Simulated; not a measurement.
MoF6 (Im-3m, No. 229, 7 atoms in the cell; start mp-558836)

All values below come from PBE0-D3(BJ) (PAW).

Conventional body-centred cell (twice the primitive cell of 7 atoms), relaxed with PBE-D3(BJ): a = b = c = 6.467 Å, α = β = γ = 90.00°. All molecules are held in one orientation, whereas in the real cubic phase they are rotationally disordered.

For MoF6 (Im-3m, No. 229, 7 atoms in the cell; start mp-558836), the lattice energy is 27 kJ/mol per molecule (positive binds; static lattice against the relaxed free molecule).

The result took around 5 core-minutes (rough).

A start named mp-… is a Materials Project structure, which need not be a measured phase.
